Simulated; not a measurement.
A structure of (Ru,Ta) alloy cell RuTa3 (hexagonal close-packed start) off equilibrium:

```xyz
16
Lattice="-0.4996 -5.3129 -4.5507 0.4567 5.3944 -4.6592 5.6290 0.4545 4.6289" Properties=species:S:1:pos:R:3 pbc="T T T"
Ta     1.0103    -0.6246    -3.4928
Ta     5.4077     2.4901     1.1744
Ru     4.9543    -2.8747     1.2526
Ta     3.7985    -0.3506     1.1870
Ta     2.6829     2.2389    -3.4741
Ru     2.2247    -3.1513    -3.3388
Ta     1.3644     4.8130    -3.4732
Ru     3.7011    -0.3035    -3.4868
Ta     3.0110    -1.6808    -1.1835
Ta     1.7878     0.9319    -1.0757
Ta     1.8044     0.9096    -5.7942
Ta     0.6172     3.3998    -5.8350
Ta     4.6271     1.0399    -1.2234
Ta     4.1613    -4.2709    -1.0080
Ta     3.4019     3.6184    -1.1011
Ru     0.1343    -1.8969    -5.7765
```

The numbers are results of PBE (plane waves to 420 eV, PAW), not measurements. Scalar-relativistic, without spin–orbit coupling; the runs are not spin-polarised. Its k-point mesh 6×6×6, Fermi–Dirac width 0.05 eV.

Problem. What forces act on the atoms (eV/Å, in the order given), and what is the pressure?

Solution. 
```tsv
atom	Fx	Fy	Fz
Ta1	-0.452	0.643	0.336
Ta2	0.386	-0.492	-0.384
Ru3	-0.774	-0.171	0.013
Ta4	-0.005	0.000	-0.067
Ta5	-0.348	0.013	0.057
Ru6	0.070	0.083	-0.542
Ta7	0.852	-0.299	-0.105
Ru8	0.401	-0.049	0.487
Ta9	-0.333	0.218	0.573
Ta10	0.155	-0.327	-0.397
Ta11	0.062	-0.053	0.353
Ta12	0.002	0.205	0.398
Ta13	-0.233	0.340	0.614
Ta14	-0.067	-0.312	-0.469
Ta15	0.182	0.165	-0.540
Ru16	0.102	0.036	-0.326
```

Pressure: -0.76 GPa.
